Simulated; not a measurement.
**SnTe: response to strain**

The reference is SnTe in the rock salt structure (space group Fm-3m, No. 225).

```
SnTe
1.0
    0.00000     3.20463     3.20463
    3.20463     0.00000     3.20463
    3.20463     3.20463     0.00000
Sn Te
1 1
Direct
  0.00000   0.00000   0.00000
  0.50000   0.50000   0.50000
```

Cartesian axes are those of the cell as printed.

Strains are applied to the cell and any free atomic positions relax.

Method: PBE/PAW, without spin-orbit coupling.

Notes on the quantities. energy relative to the base: free energy F; pressure: mean of the normal stresses, compression positive.

```json
[
 {"variant": "base", "energy relative to the base": "0 meV/atom", "volume per atom": "32.91 Å³", "pressure": "0.0 GPa", "band gap": "0.05 eV"},
 {"variant": "uniaxial strain ε_zz = −2.00 %", "energy relative to the base": "+5.2 meV/atom", "volume per atom": "32.25 Å³", "pressure": "0.9 GPa", "band gap": "zero"},
 {"variant": "uniaxial strain ε_zz = −1.50 %", "energy relative to the base": "+2.8 meV/atom", "volume per atom": "32.42 Å³", "pressure": "0.7 GPa", "band gap": "zero"},
 {"variant": "uniaxial strain ε_zz = −1.00 %", "energy relative to the base": "+1.2 meV/atom", "volume per atom": "32.58 Å³", "pressure": "0.4 GPa", "band gap": "zero"},
 {"variant": "uniaxial strain ε_zz = +0.50 %", "energy relative to the base": "+0.3 meV/atom", "volume per atom": "33.08 Å³", "pressure": "-0.19 GPa", "band gap": "0.06 eV"},
 {"variant": "uniaxial strain ε_zz = +1.00 %", "energy relative to the base": "+1.1 meV/atom", "volume per atom": "33.24 Å³", "pressure": "-0.38 GPa", "band gap": "0.07 eV"},
 {"variant": "uniaxial strain ε_zz = +1.50 %", "energy relative to the base": "+2.5 meV/atom", "volume per atom": "33.40 Å³", "pressure": "-0.55 GPa", "band gap": "0.08 eV"},
 {"variant": "uniaxial strain ε_zz = +2.00 %", "energy relative to the base": "+4.3 meV/atom", "volume per atom": "33.57 Å³", "pressure": "-0.72 GPa", "band gap": "0.09 eV"},
 {"variant": "uniaxial strain ε_zz = +2.50 %", "energy relative to the base": "+6.6 meV/atom", "volume per atom": "33.73 Å³", "pressure": "-0.87 GPa", "band gap": "0.09 eV"},
 {"variant": "uniaxial strain ε_zz = +3.00 %", "energy relative to the base": "+9.3 meV/atom", "volume per atom": "33.90 Å³", "pressure": "-1.02 GPa", "band gap": "0.09 eV"}
]
```

Spin-orbit coupling, missing from the scalar runs, can matter with Te. Whether these cells are dynamically stable was not tested. The final runs are not spin-polarised. Gaps under 0.05 eV, about the width of the smearing, are given as zero. The zero or small gap of SnTe can change with the level of theory.
